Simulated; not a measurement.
Cell and atoms of liquid or glassy (it is in mid-quench) Si24O18C12N12H6: The frame is taken from the quench, at a set temperature of 2247 K (mean kinetic temperature of the ramp that ends there 2539 K), run with the CHGNet potential and a short-range wall. O and N atoms were pushed apart under 1.9 Å during the dynamics, to hinder bonds among them. The volume is set by the preparation, not predicted. It is a model cell: composition and starting density were chosen by hand, and all elements were melted together. Levels lie close to the Fermi energy in this frame, and no moments were tried. The stretch lasted under a few ps.

```
CELL_PARAMETERS angstrom
      9.81276     0.00000     0.00000
      0.00000     9.81276     0.00000
      0.00000     0.00000     9.81276
ATOMIC_POSITIONS crystal
  Si 0.46585 0.06252 0.28277
  Si 0.25655 0.97443 0.99958
  Si 0.38611 0.23385 0.92726
  Si 0.76064 0.62370 0.23004
  Si 0.65510 0.28206 0.81237
  Si 0.93636 0.43260 0.75992
  Si 0.75303 0.37169 0.54165
  Si 0.10946 0.15187 0.79184
  Si 0.23683 0.50626 0.41487
  Si 0.90433 0.14678 0.40295
  Si 0.25082 0.47127 0.71106
  Si 0.43731 0.35059 0.13417
  Si 0.44971 0.82411 0.43696
  Si 0.01948 0.40609 0.18342
  Si 0.13239 0.41028 0.92162
  Si 0.19199 0.70122 0.81680
  Si 0.43834 0.51071 0.94303
  Si 0.69977 0.67056 0.74433
  Si 0.52714 0.55923 0.41616
  Si 0.90555 0.04011 0.91013
  Si 0.18314 0.06727 0.48633
  Si 0.62296 0.96103 0.90283
  Si 0.90796 0.86676 0.60005
  Si 0.97039 0.76294 0.35211
  O  0.49258 0.22119 0.78583
  O  0.01543 0.29855 0.77468
  O  0.36730 0.00468 0.13238
  O  0.84265 0.02842 0.55964
  O  0.25484 0.83820 0.91660
  O  0.73287 0.27698 0.66806
  O  0.87299 0.48953 0.60867
  O  0.67151 0.49028 0.47359
  O  0.32452 0.64424 0.40972
  O  0.13159 0.47435 0.55898
  O  0.20705 0.16429 0.62817
  O  0.53611 0.26176 0.02144
  O  0.54091 0.70426 0.52008
  O  0.05869 0.08081 0.37653
  O  0.90815 0.53880 0.13622
  O  0.13262 0.59924 0.93358
  O  0.13698 0.48666 0.29731
  O  0.80968 0.74105 0.63287
  C  0.70145 0.46607 0.86007
  C  0.58411 0.93502 0.35440
  C  0.10939 0.96122 0.73635
  C  0.46072 0.24427 0.28130
  C  0.15346 0.88303 0.60947
  C  0.70926 0.87647 0.32351
  C  0.40342 0.40567 0.41735
  C  0.55384 0.55609 0.20806
  C  0.08795 0.82109 0.19920
  C  0.43675 0.54552 0.14415
  C  0.39361 0.27617 0.41098
  C  0.16169 0.75691 0.60266
  N  0.64167 0.78193 0.83813
  N  0.30054 0.41786 0.99599
  N  0.11022 0.93072 0.13256
  N  0.36446 0.62337 0.77317
  N  0.24726 0.10763 0.90418
  N  0.81186 0.81939 0.28023
  N  0.04406 0.31515 0.03646
  N  0.98634 0.90905 0.78599
  N  0.74672 0.01680 0.97289
  N  0.57361 0.50540 0.84227
  N  0.81480 0.54394 0.83322
  N  0.30920 0.97985 0.39075
  H  0.17987 0.70575 0.49632
  H  0.43694 0.63183 0.70248
  H  0.76561 0.25851 0.44621
  H  0.25800 0.88412 0.37519
  H  0.93118 0.34184 0.02435
  H  0.56883 0.71540 0.87770
```

Computed with PBE, scalar-relativistic without spin-orbit coupling (plane waves to 420 eV, PAW). Sampling: the zone centre alone; Fermi-Dirac width 0.1 eV; no spin polarisation. One k-point is coarse where levels lie close to the Fermi energy, as here: forces can move by some tenths of an eV/Å on a denser mesh.

Problem. What static pressure (without the ions' kinetic part) does the frame have on this sampling and cutoff?

Solution. 2.46 GPa

Problem. Which atoms bear the largest forces, and how large is the r.m.s. force component?

Solution. C47 (10.33 eV/Å along [-0.13, 0.98, 0.16]), Si22 (9.09 eV/Å along [-0.84, -0.37, -0.40]), N63 (9.08 eV/Å along [0.91, 0.28, 0.31]), C50 (7.14 eV/Å along [0.66, 0.20, 0.73]), Si18 (6.86 eV/Å along [0.63, -0.38, -0.67]), C54 (6.48 eV/Å along [0.16, -0.98, 0.10]), C49 (6.44 eV/Å along [-0.28, 0.81, 0.51]), Si2 (6.29 eV/Å along [0.17, -0.25, 0.95]). The r.m.s. component is 2.41 eV/Å.
